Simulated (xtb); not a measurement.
xtb 6.7.1, GFN2-xTB: Co(amdMe)(nacnac)(dme), charge 0, multiplicity 4, 54 atoms. The geometry is a generated start, not checked to be a minimum at this level.

```
Property                  Result
-----------------  -------------
run flags                 --grad
method                  GFN2-xTB
--acc                1 (default)
--etemp (K)        300 (default)
basis functions              126
valence electrons            133
```

Charge 0 and multiplicity 4 are set for this test and not shown to be the ground state. GFN-xTB has no spin term: --uhf 3 sets the occupations alone.

One run each on 1 thread. Values of broydamp tried: 0.02, 0.05, 0.1, 0.2, 0.4 (default), 0.6, 0.8, 1.

Task: Predict the course of the SCC iterations along this series.

Result: Fewest SCC iterations, within one of each other: 0.2 with 15, 0.4 (default) with 15. The count rises to 28 at 0.02. All converge to one solution.

```tsv
broydamp	SCC iterations	end
0.02	28	same solution
0.05	20	same solution
0.1	17	same solution
0.2	15	same solution
0.4 (default)	15	same solution
0.6	19	same solution
0.8	19	same solution
1	19	same solution
```
